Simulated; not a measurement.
The parent structure is Mo in the bcc (W type) structure (space group Im-3m, No. 229; a = 3.1607 Å).

The change: cell and atoms relaxed at a pressure of 3 GPa.

Levels (PAW): PBE (420 eV, no spin-orbit coupling); r2SCAN (500 eV, spin-orbit coupling left out).

The geometry is relaxed with PBE.

```
Quantity        Value
------------  -------
PBE pressure  3.0 GPa
```

With r2SCAN at the same geometry, the pressure shrinks by 2.5 GPa to 0.5 GPa.

Single points use the geometry relaxed with PBE. Their cutoffs differ, which shifts pressures a little. Load acts through the strain it causes; cell and atoms are relaxed under it. Whether these cells are dynamically stable was not tested. The final runs are not spin-polarised.
